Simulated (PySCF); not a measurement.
PySCF 2.14.0, PBE/def2-svp, df: C1CN[SiH2]OC1, 15 atoms. The geometry is a generated start, not checked to be a minimum at this level.

```json
{
 "task": "energy and gradient",
 "method": "pbe",
 "basis": "def2-svp",
 "two_electron_scheme": "density fitting",
 "mol.max_memory": "7000 MB",
 "mf.init_guess": "minao (default)",
 "mf.DIIS": "CDIIS (default)",
 "mf.diis_space": "8 (default)",
 "mf.conv_tol": "1e-09 (default)",
 "basis functions (reference run)": "133",
 "grid points (reference run)": "1195968"
}
```

```xyz
15

C      1.3202    -0.0195     0.1154
C      0.4534    -1.2306    -0.2439
N     -0.8799    -1.1291     0.3536
Si    -1.7997     0.2964     0.1437
O     -0.6310     1.4536     0.3894
C      0.6202     1.2857    -0.2787
H      1.5104    -0.0199     1.1962
H      2.2879    -0.0916    -0.3928
H      0.9373    -2.1487     0.1085
H      0.3687    -1.3208    -1.3345
H     -0.7860    -1.2479     1.3599
H     -2.2943     0.3472    -1.2472
H     -2.8419     0.3437     1.1881
H      0.4795     1.3499    -1.3661
H      1.2553     2.1314     0.0084
```
Charge 0, spin multiplicity 1.

Differences are taken against the run with mf.grids.level = 8; no run here is proven converged. Single runs; times are not shown.

Measured:

```
setting             grid points  energy against the reference  difference in forces (largest component)
------------------  -----------  ----------------------------  ----------------------------------------
the reference           1195968                             —                                         —
mf.grids.level = 6       689920          under 0.001 meV/atom                                0.22 meV/Å
mf.grids.level = 5       469440          under 0.001 meV/atom                                0.55 meV/Å
mf.grids.level = 4       312256              +0.0022 meV/atom                                0.75 meV/Å
mf.grids.level = 2       116104               −0.073 meV/atom                                  11 meV/Å
mf.grids.level = 1        54504                −0.19 meV/atom                                  13 meV/Å
mf.grids.level = 0        12616                 +180 meV/atom                                 160 meV/Å
```

Estimate the difference from the reference for mf.grids.level = 3 (default).

grid points: 177792; energy against the reference: −0.027 meV/atom; difference in forces (largest component): 1.9 meV/Å. Total energies are compared; such shifts often cancel in part in energy differences. The gradients leave out the derivatives of the grid weights.
